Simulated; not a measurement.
## SnF4 (I4/mmm, No. 139): properties by level of theory

| level (code) | lattice parameter a (Å) | c axis length (Å) |
|---|---|---|
| PBEsol | 4.105 | 8.180 |
| PBE-D3(BJ) | 4.139 | ? |
| r²SCAN | ? | 7.867 |
| r²SCAN+rVV10 | ? | 7.671 |

Task: What belongs in the gaps?

Result: 
- PBE-D3(BJ), c axis length (Å): 8.167
- r²SCAN, lattice parameter a (Å): 4.077
- r²SCAN+rVV10, lattice parameter a (Å): 4.062

The program's density-functional and Hartree–Fock values are scalar-relativistic unless marked +SOC, with PAW data made under PBE.

Computed values are for the static lattice.
